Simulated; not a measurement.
Structures of equal composition on the (111)A surface of 3C silicon carbide (Si plane on top): (√3x√3)R30° Pb adatom at H3; (√3x√3)R30° Pb adatom at T4. The slabs share one bottom face, and each structure is named by its start. These are constructed structures in small cells; real faces may alloy, dewet or reconstruct in larger ones, and not all known structures of the face are among them. Slabs of about 10 Å with all that they carry, Fermi-Dirac smearing of 0.025 eV. Bottom of the slabs: H caps. Relaxed from the named starts with such symmetry as they have, on meshes of like density; energies extrapolated to zero smearing; no spin-orbit coupling, no U. Spin-polarised runs, if any, are marked in brackets, and their order is one that fits the cell; the others ran without spin. Where a second, spin-polarised start was run, the lower counts.

Host crystal: 3C silicon carbide, with a band gap (PBE, scalar-relativistic without spin-orbit coupling).

Calculation: PBE (plane waves to 420 eV, PAW).

### Question
Rank these by energy per 1x1 cell (lowest first), as PBE gives it.

### Answer
(√3x√3)R30° Pb adatom at T4 (0.000 eV [spin, 1.0 μB a cell], a narrow gap of 0.11 eV by band count), (√3x√3)R30° Pb adatom at H3 (0.119 eV [spin start, no net moment], no gap over 0.04 eV on the mesh)
